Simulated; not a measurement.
Take CsPbBr$_{3}$ in the cubic perovskite structure (space group Pm-3m, No. 221) as the base.

```
CsPbBr3
1.0
    5.77022     0.00000     0.00000
    0.00000     5.77022     0.00000
    0.00000     0.00000     5.77022
Cs Pb Br
1 1 3
Cartesian
  0.00000   0.00000   0.00000
  2.88511   2.88511   2.88511
  2.88511   0.00000   2.88511
  0.00000   2.88511   2.88511
  2.88511   2.88511   0.00000
```

Cartesian axes are those of the cell as printed.

Computed with LDA (plane waves to 420 eV, PAW, no spin-orbit coupling).

Base values:

| Quantity | Result |
|---|---|
| Hole mass | 0.11 mₑ (at R) |
| Valley order | R along ⟨111⟩ 1.17 eV; Γ 2.42 eV |

It is then changed as follows: biaxial strain −0.50 %, plane normal [111], relaxed out of plane (Cartesian); in-plane vectors clamped, the third vector and the atoms free.

Q: Estimate the effect on the in-plane stress, hole mass and valley order.

A: The mean in-plane stress (compression positive) amounts to +0.1 GPa; the hole mass goes from 0.106 mₑ (at R) to about 0.10 mₑ (at R), a small drop that may be well below what the rounded figures suggest; the valley order (the lowest conduction-band minima on the path, energy above the VBM, named in the base's zone) goes from R along ⟨111⟩ 1.17 eV; Γ 2.42 eV to R along [111] 1.14 eV; M along [110] 1.78 eV; Γ 2.41 eV. M is no new valley made by the strain: the strained cell's path differs from the base's, and M is a minimum only along that path, since the band falls from M towards R.

With Pb present, leaving out spin-orbit coupling can change the band edges. The levels and masses belong to the bands next to the band gap. Masses are band curvatures over ±0.01 Å⁻¹ around the edge. Whether these cells are dynamically stable was not tested. Many cubic perovskites are stable only at high temperature; tilts and polar distortions were not tested. This is not the structure that CsPbBr3 has at room temperature and ambient pressure.

The program is a quantum-chemistry and plane-wave code.
